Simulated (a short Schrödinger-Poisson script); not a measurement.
## Symmetric double-gate stack, ZrO2 on p-type Ge(100)

System: symmetric double-gate stack, ZrO2 on p-type Ge(100), at 400 K.

```tsv
layer	material	thickness (nm)	Na (cm⁻³)
1	ZrO2	6	-
2	Ge	2	5e15
3	ZrO2	6	-
```

The device is made up for the run: typed textbook-type constants, with dimensions and the other settings drawn at random. ZrO2: permittivity 25, conduction-band edge (eV) 1.4, gap (eV) 5.7, electron mass (mₑ) 0.3. Ge: permittivity 16, conduction-band edge (eV) 0, gap (eV) 0.664, Nv at 300 K (cm⁻³) 6e18.

Channel valleys (confinement mass, in-plane density-of-states mass, number): L4 0.12, 0.295, 4. At the gates, both at one voltage, the conduction-band edge of layer 1 lies 1.69 eV − eVg above the Fermi level of the channel. Gaps are held at their typed values at every temperature. Mesh 0.03 nm at interfaces.

Solved with a short Schrödinger-Poisson script written for these runs: 1D Poisson equation in equilibrium, electrons quantum, Hartree (BenDaniel-Duke, 12 states a valley, the channel's in-plane mass for all, wave functions ending at the dielectric), parabolic valleys, classical holes, full ionisation, no traps, pinning or gate leakage.

| Vg (V) | electrons (cm⁻²) | C (μF/cm²) | L4 E0 (meV) | L4 E1 (meV) |
|---|---|---|---|---|
| 0.5 | 1.02e6 | < 0.003 | 573.3 | - |
| 0.55 | 4.34e6 | < 0.003 | 523.3 | - |
| 0.6 | 1.85e7 | < 0.003 | 473.3 | - |
| 0.65 | 7.89e7 | < 0.003 | 423.3 | - |
| 0.7 | 3.36e8 | < 0.003 | 373.3 | - |
| 0.75 | 1.43e9 | 0.00676 | 323.3 | - |
| 0.8 | 6.10e9 | 0.0286 | 273.4 | - |
| 0.85 | 2.56e10 | 0.118 | 223.9 | - |
| 0.9 | 1.03e11 | 0.450 | 175.9 | - |
| 0.95 | 3.62e11 | 1.33 | 132.3 | - |
| 1 | 9.72e11 | 2.62 | 97.6 | - |

Gate voltages with under 1e6 electrons/cm² are left out.

Subbands count from the Fermi level; a dash marks a level above the dielectric's band edge. The capacitance is that of both gates.

Only the L valleys are kept; under strong confinement the Δ valleys of Ge fill too.
